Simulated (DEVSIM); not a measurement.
DEVSIM, 1D drift-diffusion, Boltzmann statistics, complete ionisation; no tunnelling, impact ionisation, image-force lowering or self-heating.

Structure: illuminated InP p-on-n cell, one wavelength, at 300 K.

```csv
layer (left to right),material,thickness (μm),Nd (cm⁻³),Na (cm⁻³),τn (s),τp (s),absorption coefficient (cm⁻¹)
1,InP,0.0860,-,2e18,8.8e-11,2.7e-9,16000
2,InP,0.630,2.2e15,-,4.2e-9,4.2e-9,16000
```

Left contact: ohmic, minority electron recombination velocity 30000 cm/s. Right contact: ohmic, minority hole recombination velocity 2e6 cm/s. Voltage is applied to the left contact. Recombination: SRH at mid-gap, radiative, Auger. Light enters at the left, 4.5e16 photons cm⁻² s⁻¹, one pass, no reflection. Mobility is constant in doping. Where it depends on doping, it is μmin + (μ − μmin)/(1 + (N/Nref)^α).

This is a model device: material constants are rounded textbook-type values typed into the input, and sizes, dopings and lifetimes were drawn at random. Values at 300 K; Nc and Nv go as T^1.5, mobilities as T to minus their exponent, the gap by Varshni's rule with the affinity fixed. The table also holds parameters that only a changed run uses.

```tsv
parameter	InP
gap (eV)	1.344
affinity (eV)	4.38
permittivity	12.5
Nc (cm⁻³)	5.7e17
Nv (cm⁻³)	1.1e19
μn (cm²/Vs)	5200
μp (cm²/Vs)	170
μn,min	400
μp,min	10
Nref,n	3e17
Nref,p	4.9e17
αn	0.47
αp	0.62
T exponent of μn	2
T exponent of μp	2
B (cm³/s)	1.2e-10
Cn (cm⁶/s)	9e-31
Cp (cm⁶/s)	9e-31
Varshni α (eV/K)	0.000363
Varshni β (K)	162
```

One input was changed, with this effect: dark forward voltage at 1 A/cm² 0.880 → 0.560 V; largest field in the device at zero bias 78000 → 93000 V/cm; share of generated pairs collected at short circuit 0.985 → 0.960; potential step across the device at zero bias 1.156 → 0.966 V.

### Question
Which change was it?
A. Auger recombination switched off
B. temperature 300 → 450 K
C. minority lifetime in layer 1 8.8e-11 → 8.8e-10 s
D. doping-dependent mobility in place of the constant one
E. photon flux 4.5e+16 → 1.4e+16 cm^-2 s^-1

### Answer
B, temperature 300 → 450 K
